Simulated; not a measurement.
```yaml
crystal:
  lattice:
    - [4.21475, 0.00000, 0.00000]
    - [0.00000, 4.21475, 0.00000]
    - [0.00000, 0.00000, 34.53962]
  atoms:
    - { symbol: Ga, position: [0.00000, 0.00000, 0.99868] }
    - { symbol: As, position: [0.50000, 0.00000, 0.03880] }
    - { symbol: Ga, position: [0.50000, 0.50000, 0.07891] }
    - { symbol: As, position: [0.00000, 0.50000, 0.11914] }
    - { symbol: Ga, position: [0.00000, 0.00000, 0.15936] }
    - { symbol: As, position: [0.50000, 0.00000, 0.19956] }
    - { symbol: Ga, position: [0.50000, 0.50000, 0.23980] }
    - { symbol: As, position: [0.00000, 0.50000, 0.28000] }
    - { symbol: Ga, position: [0.00000, 0.00000, 0.32025] }
    - { symbol: As, position: [0.50000, 0.00000, 0.36045] }
    - { symbol: Ga, position: [0.50000, 0.50000, 0.40077] }
    - { symbol: As, position: [0.00000, 0.50000, 0.44067] }
    - { symbol: In, position: [0.00000, 0.00000, 0.48728] }
    - { symbol: P, position: [0.50000, 0.00000, 0.53045] }
    - { symbol: In, position: [0.50000, 0.50000, 0.57360] }
    - { symbol: P, position: [0.00000, 0.50000, 0.61670] }
    - { symbol: In, position: [0.00000, 0.00000, 0.65983] }
    - { symbol: P, position: [0.50000, 0.00000, 0.70293] }
    - { symbol: In, position: [0.50000, 0.50000, 0.74605] }
    - { symbol: P, position: [0.00000, 0.50000, 0.78915] }
    - { symbol: In, position: [0.00000, 0.00000, 0.83225] }
    - { symbol: P, position: [0.50000, 0.00000, 0.87534] }
    - { symbol: In, position: [0.50000, 0.50000, 0.91841] }
    - { symbol: P, position: [0.00000, 0.50000, 0.96183] }
```

Methods: PBE (plane waves to 420 eV, PAW); r2SCAN (plane waves to 500 eV, PAW). Geometries and values that name no level are of the first. No spin–orbit coupling; PBE gaps are too small against experiment. Its k-point mesh 7×7×1, Fermi–Dirac width 0.01 eV.

Task: This cell holds two materials in layers. Name them, and give its gap.

Result: A (001) superlattice of 6 double layers of GaAs and 6 of InP (both in the zinc blende type), in-plane lattice that of InP; the cell holds Ga6As6In6P6; its two interfaces are unlike, and offsets are their mean.
The strain of bulk GaAs held on this lattice, in plane and along the normal is +3.74 %, then -3.25 % and the PBE gap of the superlattice over the mesh and listed points off it is 0.05 eV. The r2SCAN gap of the superlattice over the mesh and listed points off it is 0.46 eV.
